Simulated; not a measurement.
KZnF3: response to strain

The parent structure is KZnF₃ in the cubic perovskite structure (space group Pm-3m, No. 221; a = 4.052 Å). Axes: x, y, z lie along the cube axes.

Strains are applied to the cell and any free atomic positions relax; under biaxial strain the out-of-plane vector relaxes too.

Level of theory: PBEsol (PAW, no SOC).

```csv
"biaxial strain, plane normal [001], relaxed out of plane (%)",band gap (eV)
0,3.71
0.6,3.66
1.2,?
1.8,3.57
2.4,3.53
3,3.49
```

Q: Fit E_g = E₀ + Dε (ε in %) to the rows shown and predict the withheld row.

A: Least squares on the printed values gives E₀ = 3.71 eV, D = -73.3 meV per % of strain (largest residual 0.00 eV); this predicts 3.62 eV, and the run gives 3.61 eV, in agreement.

Stability against distortions was not tested. Many cubic perovskites are stable only at high temperature; tilts and polar distortions were not tested.
